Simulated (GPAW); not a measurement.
# σyy against uniaxial strain in zinc-blende GaN (space group 216): C12 (GPAW, PBE)

```
GaN
1.0
    0.00000     2.30073     2.30073
    2.26622     0.00000     2.30073
    2.26622     2.30073     0.00000
Ga N
1 1
Direct
  0.00000   0.00000   0.00000
  0.75000   0.75000   0.75000
```

Level of theory: PBE, GPAW PAW datasets PBE (gpaw-data 1.0.1) (plane waves; GPAW). Settings: mode = pw; ecut = 1040 eV; xc = PBE; kpts = 14 14 14; mesh shift (steps) = 0 0 0; occupations.name = fermi-dirac; occupations.width = 0.01 eV; nbands = -8; convergence.density = 1e-06 e/electron; convergence.energy = 1e-06 eV/electron; convergence.bands = -6; symmetry.symmorphic = false; symmetry.tolerance = 0.0005; maxiter = 150. The cell above is the first row's. The rows stretch one cube axis (x) by the strain ε and hold the other two. Stress is positive in tension. In all rows fractional positions and the k mesh are held.

| ε (%) | σyy (GPa) |
|---|---|
| -1.5 | -2.25 |
| -1.0 | -1.46 |
| -0.5 | -0.70 |
| 0.0 | 0.04 |
| 0.5 | 0.75 |
| 1.0 | 1.43 |
| 1.5 | 2.08 |
| 2.0 | ? |

Task: Fit σyy against ε with a parabola, and predict the withheld value at ε = 2.0.

Result: Least squares gives σyy = 0.040 + 1.4443·ε - 0.0552·ε². Residuals (row less fit): 0.001, -0.001, -0.004, 0.000, 0.002, 0.001, -0.002; standard error 0.003 (degrees of freedom: 4). The slope at ε = 0, 1.4443 GPa per cent, gives C12 ≈ 100 × 1.4443 = 144 GPa, for the static lattice. At the withheld row, σyy = 0.040 + 1.4443 × 2.0 - 0.0552 × 2.0² = 2.708 GPa. The calculation gives 2.71 GPa, which the fit meets to the printed digits. The row lies outside the fitted rows, so this is an extrapolation.

Carrying the step between the two nearest rows on in a straight line would have given 2.73, off by 0.02; series whose last step already gives the withheld value aren't shown. The reference cell has the volume at which an earlier scan in this program and functional put its minimum by a fit. This is a metastable polymorph. The runs keep the symmetry of the cell, so they don't test it for distortions. The unstrained cell stands at a pressure of -0.04 GPa, and the constants belong to that pressure. By symmetry this strain leaves no force on the atoms; the largest in the rows is 0.000 eV/Å. Cutoffs and mesh are single choices, not tested for convergence of this quantity. Series with a scatter that would blur these digits, or in which a gap closes, are not shown. Strain series were run only where this level's volume lies within 10 % of a first guess from the measured size.
